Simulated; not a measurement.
Here is the system:

End structure of OH on the 1x1 (100) surface of rock-salt TiN (cut with top plane N + Ti), one in a 2x2 cell, started at the site 'bridge N-Ti (span 2.1 Å)':

```xyz
34
Lattice="6.0060 0.0000 0.0000 0.0000 6.0060 0.0000 0.0000 0.0000 25.5000" Properties=species:S:1:pos:R:3 pbc="T T T"
N      0.0000     0.0000     9.5196
N      0.0000     3.0030     9.5196
N      3.0030     0.0000     9.5196
N      3.0030     3.0030     9.5196
Ti     1.5015     1.5015     9.6874
Ti     1.5015     4.5045     9.6874
Ti     4.5045     1.5015     9.6874
Ti     4.5045     4.5045     9.6874
N      1.5015     1.5015    11.6639
N      1.5015     4.5045    11.6639
N      4.5045     1.5015    11.6639
N      4.5045     4.5045    11.6639
Ti     0.0000     0.0000    11.7209
Ti     0.0000     3.0030    11.7209
Ti     3.0030     0.0000    11.7209
Ti     3.0030     3.0030    11.7209
N     -0.0008    -0.0008    13.8711
N     -0.0003     3.0024    13.8349
N      3.0024    -0.0004    13.8348
N      3.0019     3.0021    13.8395
Ti     1.4714     1.4715    13.7824
Ti     1.4754     4.5297    13.7726
Ti     4.5299     1.4756    13.7722
Ti     4.5333     4.5330    13.7773
N      1.5110     1.5108    15.9606
N      1.5153     4.4909    15.9305
N      4.4902     1.5156    15.9296
N      4.4944     4.4947    15.9505
Ti    -0.0011    -0.0015    16.1816
Ti    -0.0021     3.0047    15.8071
Ti     3.0055    -0.0012    15.8063
Ti     3.0031     3.0038    15.7853
O     -0.0199    -0.0180    18.0428
H      0.5622     0.4974    18.6195
```

Model: 34-atom slab, 6.5 Å thick at the start under the adsorbate (thin: gaps and levels are the slab's own), 5x5x1 mesh, Fermi-Dirac 0.1 eV, dipole correction, single point; no symmetry held, on the structure that PBE left; no spin, no spin-orbit, no U, no dispersion correction. At the end it is bonded to Ti. In PBE it is, or lies within 0.03 eV of, the lowest of the starts that converged; the order may differ at this level.

A negative adsorption energy means that the adsorbate is more stable on the surface than in its reference.

Problem. Give the work function of the top face at the level r2SCAN, at the PBE geometry.

Solution. 3.45 eV

Problem. What is the computed change of the work function (r2SCAN, at the PBE geometry)?

Solution. 0.73 eV

Problem. Predict the change of the step from the bottom to the top vacuum level, against the clean slab from r2SCAN, at the PBE geometry.

Solution. 0.69 eV

Problem. Give the adsorption energy against H2O(g) − ½ H2(g) at the same level at the level r2SCAN, at the PBE geometry.

Solution. -1.09 eV
